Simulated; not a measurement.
**GePd (model structure, started from the CrB type, Cmcm, No. 63, 4 atoms in the cell): properties by level of theory**

```tsv
level (code)	equilibrium volume per atom (Å³/atom)	enthalpy of formation (eV/atom)
PBE	17.13	-0.301
PBEsol	15.92	-0.272
PBE-D3(BJ)	16.37	-0.317
```

Each level relaxed the cell itself, and they didn't all end in the same structure: the c axis is 2.94 Å under PBE and 2.91 Å under PBE-D3(BJ), but 3.84 Å under PBEsol, with a shorter a axis. The PBEsol row therefore differs from the others by structure as well as by functional.

The program's density-functional and Hartree–Fock values are scalar-relativistic unless marked +SOC, with PAW data made under PBE.

A model structure was made by putting elements into a prototype or built by hand; it is no filed structure, need not be a known phase, and can be a saddle point held by its symmetry.

The program is an electronic-structure code.
